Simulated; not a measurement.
Here is the system:

```
CELL_PARAMETERS angstrom
      0.00000     2.37541     2.10058
      2.37541     0.00000     2.10058
      2.37541     2.37541     0.00000
ATOMIC_POSITIONS crystal
  Ga 0.00000 0.00000 0.00000
  N  0.25000 0.25000 0.25000
```

Level of theory: PBE with spin-orbit coupling, rigid bands (plane waves, PAW). Condition of this run: biaxial stress in (001) of -12 GPa (compression positive) (the target of the relaxation). Geometry: cell and atoms relaxed with PBEsol, then loaded as said.

Q: Predict the electron conductivity mass (n e² τ/σ) at 300 K, by direction if it differs.

A: 0.154 (x), 0.154 (y), 0.125 (z) mₑ.

Q: Predict the hole conductivity mass (n e² τ/σ) at 300 K, by direction if it differs.

A: 0.99 (x), 0.99 (y), 0.22 (z) mₑ.

Q: And the band gap?

A: 1.15 eV at this level; semilocal functionals usually fall short of the measured gap.

Rigid bands, one relaxation time for all states, no polarons. Geometry: cell and atoms relaxed with PBEsol.
